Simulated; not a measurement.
# Input and output of a self-consistent single point for BaNiS2 (P4/nmm, 8 atoms in the cell) (unnamed code)

Level of theory: LDA (PW92), PAW files made with PBE (plane waves; the unnamed code).

This input was run:

Unnamed-code input:
```yaml
# BaNiS2
crystal:
  lattice:
    - [4.32851300, 0.00000000, 0.00000000]
    - [0.00000000, 4.32851300, 0.00000000]
    - [0.00000000, 0.00000000, 8.78504300]
  atoms:
    - { symbol: Ba, position: [0.00000000, 0.50000000, 0.19784000] }
    - { symbol: Ba, position: [0.50000000, 0.00000000, 0.80216000] }
    - { symbol: Ni, position: [0.50000000, 0.00000000, 0.41493000] }
    - { symbol: Ni, position: [0.00000000, 0.50000000, 0.58507000] }
    - { symbol: S, position: [0.50000000, 0.50000000, 0.50000000] }
    - { symbol: S, position: [0.00000000, 0.00000000, 0.50000000] }
    - { symbol: S, position: [0.50000000, 0.00000000, 0.15764000] }
    - { symbol: S, position: [0.00000000, 0.50000000, 0.84236000] }
basis:
  ecutwfc: 420.0
kpoints:
  mp_grid:
    grid: [6, 6, 3]
hamiltonian:
  xc: lda
  pseudopotentials:
    paw: { folder: ./paw }
    kind: paw
scf:
  occupations:
    method: fermi_dirac
    width: 0.05
output:
  forces: true
  eigenvalues: true
  stress: true
```

Output, abridged:

```
Pseudopotentials: kind: paw
Pseudopotential: Ba, paw, valence charge 10
Pseudopotential: Ni, paw, valence charge 18
Pseudopotential: S, paw, valence charge 6
Crystal: 8 atoms, lattice volume = 164.597 Å³
Basis set: ecut = 420 eV, 3221 PW (Γ)
Bands: 48, of which v1, the nominal top of the filled ones, is band 40 counted from 1 (39 counted from 0)
Symmetry: 16 space group operations
Space group: P4/nmm (ITA 129), of the structure as read, at distance tolerance 5.5e-5 Å
k-points: 20 of 108
PAW frozen core: Ba, regenerated for the run's functional, and the local potential with it
PAW frozen core: Ni, regenerated for the run's functional, and the local potential with it
PAW frozen core: S, regenerated for the run's functional, and the local potential with it
Initial density: superposition of atomic densities (chi_scale 0.1, normalization cell, long waves kept (reshape's long-wave potential 0.38 eV rms))
Initial wavefunctions: pseudopotential atomic-orbital guess
Eigensolver: davidson
Functional: x = slater, c = lda
SCF iter   1: F=—  HF=-26599.699392 eV  |F-HF|=—  |Δ(HF+E_count)|=         —  Δρ=6.02e-2  dr2=2.43e1  ethr=3.10e-3  ⟨swp⟩=11.4  Hψ=4995  notcnv=0  defer=2
all-band conjugate gradients solve this SCF's bands
preconditioner: auto → Kerker (q_TF=auto, 2.419 Å⁻¹)
SCF iter   2: F=—  HF=-26597.168294 eV  |F-HF|=—  |Δ(HF+E_count)|=    2.53e0  Δρ=3.26e-2  dr2=1.05e1  ethr=3.10e-3  ⟨swp⟩=3.1  Hψ=1811  notcnv=0  defer=33
SCF iter   3: F=—  HF=-26595.300104 eV  |F-HF|=—  |Δ(HF+E_count)|=    1.87e0  Δρ=1.06e-2  dr2=1.63e0  ethr=3.10e-3  ⟨swp⟩=4.7  Hψ=2063  notcnv=0  defer=36
SCF iter   4: F=—  HF=-26594.954277 eV  |F-HF|=—  |Δ(HF+E_count)|=   3.46e-1  Δρ=9.67e-3  dr2=2.11e-1  ethr=2.04e-3  ⟨swp⟩=4.3  Hψ=1695  notcnv=0  defer=42
SCF iter   5: F=—  HF=-26594.931563 eV  |F-HF|=—  |Δ(HF+E_count)|=   2.27e-2  Δρ=6.78e-3  dr2=4.19e-2  ethr=2.63e-4  ⟨swp⟩=3.9  Hψ=1437  notcnv=0  defer=42
SCF iter   6: F=—  HF=-26594.925091 eV  |F-HF|=—  |Δ(HF+E_count)|=   6.47e-3  Δρ=1.08e-3  dr2=9.96e-3  ethr=5.23e-5  ⟨swp⟩=2.5  Hψ=1656  notcnv=0  defer=41
SCF iter   7: F=—  HF=-26594.923676 eV  |F-HF|=—  |Δ(HF+E_count)|=   1.41e-3  Δρ=6.23e-4  dr2=1.46e-3  ethr=1.25e-5  ⟨swp⟩=2.1  Hψ=1258  notcnv=0  defer=41
SCF iter   8: F=—  HF=-26594.923507 eV  |F-HF|=—  |Δ(HF+E_count)|=   1.69e-4  Δρ=4.08e-4  dr2=4.92e-4  ethr=1.82e-6  ⟨swp⟩=2.1  Hψ=1323  notcnv=0  defer=41
SCF iter   9: F=—  HF=-26594.923440 eV  |F-HF|=—  |Δ(HF+E_count)|=   6.71e-5  Δρ=8.96e-5  dr2=1.68e-5  ethr=6.15e-7  ⟨swp⟩=2.0  Hψ=1205  notcnv=0  defer=41
SCF iter  10: F=—  HF=-26594.923439 eV  |F-HF|=—  |Δ(HF+E_count)|=   1.01e-6  Δρ=2.77e-5  dr2=1.65e-6  ethr=2.10e-8  ⟨swp⟩=2.0  Hψ=1575  notcnv=0  defer=41
SCF iter  11: F=—  HF=-26594.923439 eV  |F-HF|=—  |Δ(HF+E_count)|=   1.47e-8  Δρ=8.24e-6  dr2=2.33e-7  ethr=2.06e-9  ⟨swp⟩=2.6  Hψ=1774  notcnv=0  defer=41
SCF iter  12: F=-26594.923439 eV  HF=-26594.923439 eV  |F-HF|=3.75e-8  |Δ(HF+E_count)|=   3.81e-8  Δρ=5.61e-6  dr2=7.30e-8  ethr=1.25e-10  ⟨swp⟩=15.8  Hψ=5713  notcnv=0
SCF 1 converged in 12 iterations: F = -26594.923439 eV  dr2 = 7.30e-8
SCF converged after 12 iterations
Free energy (F): -26594.923439 eV
Harris-Foulkes:  -26594.923439 eV  (|F-HF|=3.75e-8)
Internal energy: -26594.886756 eV  (E = F + TS)
E sigma→0 (E₀):  -26594.905098 eV
Entropy (-TS):   -0.036683 eV (-4.585 meV/atom)
Fermi energy:    9.684440 eV
--- Per-component energies (eV) ---
  E_band       = -855.076528
  E_kinetic    = 1431.749188
  E_local      = -12539.832353  (includes V_loc(G=0)·N_el)
  E_nonlocal   = 112.472450
  E_hartree    = 6178.297876
  E_xc         = -974.931842
  E_vxc        = -886.071183  (∫ρ·V_xc dr)
  E_paw        = -15544.500581  (= ΣΔE_a)
  E_vpaw       = -1330.020685  (= ΣTr[D̂ρ^β])
  E_aug_tail   = 0.001567  (compensation charges beyond the density's cutoff)
  E_ewald      = -5260.189134
  E_core_change = 2.046073  (= ΣΔE_core)
  E_smearing   = -0.036683  (= −TS)
  E_closure    = -0.000000  (closes the sum)
  Σ components = -26594.923439   (vs F -26594.923439, Δ=0.00e0)
--- Forces (eV/Å), atoms counted from 1 ---
  atom   1  Ba     0.00000000     0.00000000     0.10916388
  atom   2  Ba     0.00000000     0.00000000    -0.10916388
  atom   3  Ni     0.00000000     0.00000000    -0.09899082
  atom   4  Ni     0.00000000     0.00000000     0.09899082
  atom   5  S      0.00000000     0.00000000    -0.00000000
  atom   6  S      0.00000000     0.00000000    -0.00000000
  atom   7  S      0.00000000     0.00000000    -0.00105541
  atom   8  S      0.00000000     0.00000000     0.00105541
  max |Σ_I F_I| component: 9.69e-17 eV/Å
--- Stress (GPa, compression-positive) ---
       -1.814206       0.000000       0.000000
        0.000000      -1.814206       0.000000
        0.000000       0.000000      -2.289785
  P = ⅓ Tr σ = -1.9727 GPa (-19.727 kbar)
  The stress holds the Pulay correction. Without it, at fixed plane waves, as pw.x and ABINIT print it: P = -2.0229 GPa
--- Band table (eV; the first three rows and the last of 20) ---
  k-point 0: bands = ["-92.8271", "-92.8269", "-53.7005", "-53.7005", "-53.6984", "-53.6984", "-53.5999", "-53.5991", "-17.0541", "-17.0261", "-5.3132", "-2.8868", "-2.6855", "-2.5319", "-2.2449", "-2.2449", "-2.1550", "-2.1550", "-1.9213", [...]
  k-point 1: bands = ["-92.8271", "-92.8269", "-53.7005", "-53.7005", "-53.6984", "-53.6984", "-53.5999", "-53.5991", "-17.0526", "-17.0276", "-5.3169", "-2.9841", "-2.6855", "-2.2900", "-2.2378", "-2.2378", "-2.1625", "-2.1625", "-1.8840", [...]
  k-point 2: bands = ["-92.8271", "-92.8269", "-53.7004", "-53.7004", "-53.6986", "-53.6986", "-53.5999", "-53.5991", "-17.0447", "-17.0204", "-5.1703", "-3.1473", "-3.0777", "-2.8011", "-2.2682", "-2.2144", "-2.1534", "-2.1358", "-1.3705", [...]
  k-point 19: bands = ["-92.8270", "-92.8270", "-53.7009", "-53.7009", "-53.6982", "-53.6982", "-53.5995", "-53.5995", "-16.9839", "-16.9839", "-3.8383", "-3.8383", "-2.6973", "-2.6973", "-2.6594", "-2.6594", "-2.3442", "-2.3442", "-1.7877", [...]
```

The run converged in 12 iterations.

The starting cell comes from a database of computed structures (which also holds hypothetical and non-ambient phases and stackings), without a prior relaxation at this level. Its lattice was rescaled by a random factor within 2.5 % of one. Spin polarisation is off, so a magnetic state, if there is one, cannot be reached. The unnamed code's pressure includes its estimate of the finite-basis (Pulay) stress.
